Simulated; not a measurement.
The program is run on a (100) slab of Si2Ni (cut from a parent of space group no. 225; 12 atoms in the cell), and the run fails. The aim is a self-consistent single point with DFT, PBE, plane waves, PAW files.

Cell that was meant: a = 3.8491 Å, b = 5.4434 Å, c = 25.4260 Å, α = 90.00°, β = 90.00°, γ = 135.00°.

Part of the input:

```yaml
  occupations:
    method: cold
    width: 0.2
  max_iter: 4
output:
  forces: true
  eigenvalues: true
```

Output, abridged:

```
SCF iter   1: F=—  HF=-28451.950147 eV  |F-HF|=—  |Δ(HF+E_count)|=         —  Δρ=8.49e-2  dr2=4.51e1  ethr=3.10e-3  ⟨swp⟩=11.5  Hψ=3539  notcnv=0
all-band conjugate gradients solve this SCF's bands
preconditioner: auto → LDOS
SCF iter   2: F=—  HF=-28458.208899 eV  |F-HF|=—  |Δ(HF+E_count)|=    6.26e0  S|Δr|=    0.00e0  Δρ=2.23e-1  dr2=1.79e2  ethr=3.10e-3  ⟨swp⟩=21.0  Hψ=7748  notcnv=0  recentre
SCF iter   3: F=—  HF=-28448.372570 eV  |F-HF|=—  |Δ(HF+E_count)|=    9.84e0  S|Δr|=    0.00e0  Δρ=6.01e-2  dr2=1.79e1  ethr=3.10e-3  ⟨swp⟩=16.3  Hψ=7429  notcnv=0
SCF iter   4: F=—  HF=-28446.471200 eV  |F-HF|=—  |Δ(HF+E_count)|=    1.90e0  S|Δr|=    0.00e0  Δρ=8.51e-3  dr2=5.66e-1  ethr=3.10e-3  ⟨swp⟩=12.8  Hψ=6049  notcnv=0
Error: did not converge after 4 iterations: dr2 = 5.66e-1 (threshold 1.00e-7), under the density mixer `msr1`, which `scf.mixing.algorithm: auto` chose by the deck's other keys (type `scf.mixing.algorithm: msr1` to keep it); raise `scf.max_iter`, which need not help a stalled SCF, or adjust the mixing (`scf.mixing`) or, under a smearing, its width (`scf.occupations.width`, in either direction: another width is another result); this SCF holds its density and magnetisation to the symmetry operations that it keeps, and cannot end on a state that breaks one of them: if the state sought breaks one, re-run with `crystal.symmetry.detect: false`, without `crystal.symmetry.time_reversal: [...]
```

### Question
Find the mistake and give the fix.

### Answer
The fault is an iteration limit that is too low. The loop is cut before its threshold is met, so whatever is printed at the end is not self-consistent. To fix it, raise the limit, or leave it to the default. The run ended unconverged after 4 iterations.

The sound input it was made from differs as follows (other fixes are possible):
```diff
-  max_iter: 4
```

With that input, the run converged in 14 iterations: free energy E − TS (on the zero of these files) -28446.4406 eV; Fermi level (on the code's own zero) 2.83 eV; pressure averaged over the cell with its vacuum -1.05 GPa; largest force (vector length) 1.728 eV/Å (DFT, PBE, plane waves, PAW files).

On the sound input: the starting cell comes from a database of computed structures (which also holds hypothetical and non-ambient phases and stackings), without a prior relaxation at this level. The slab is cut from that crystal, and its faces are unrelaxed. Its lattice was rescaled in the plane by a random factor within 2.5 % of one. Spin polarisation is off. The two faces of this cut differ, and no dipole correction was used. Forces in this geometry exceed 1 eV/Å.

Keys are those of the program.
